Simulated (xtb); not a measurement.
xtb 6.7.1, GFN1-xTB: Ba(nacnac)2(OH2)2, 51 atoms. The geometry is a generated start, not checked to be a minimum at this level.

```json
{
  "method": "GFN1-xTB",
  "--acc": "1 (default)",
  "--etemp (K)": "300 (default)",
  "detailed input (--input)": "none: ANC optimiser, Lindh (1995) Hessian, microcycle=20, maxdispl=1.0, hlow=0.01 (default)",
  "basis_functions": "150",
  "valence_electrons": "120"
}
```

The structure is relaxed from this start with --opt LEVEL for the levels crude, sloppy, loose, lax, normal, tight, vtight, extreme, once each. Up to the end of the extreme run atoms move by at most 1.5 Å along an axis.

**Question.** What is the loosest level that ends within 20 meV of the extreme run, and how many cycles does it take?

**Answer.** loose: 58 cycles against 93, ending 3.3 meV above.

| level | cycles | energy above the extreme run (meV) | gradient norm (eV/Å) |
|---|---|---|---|
| crude | 20 | 160 | 0.51 |
| sloppy | 39 | 86 | 0.26 |
| loose | 58 | 3.3 | 0.11 |
| lax | 61 | 1.9 | 0.068 |
| normal | 68 | 0.55 | 0.016 |
| tight | 79 | 0.060 | 0.0068 |
| vtight | 83 | 0.023 | 0.0059 |
| extreme | 93 | — | 0.0024 |
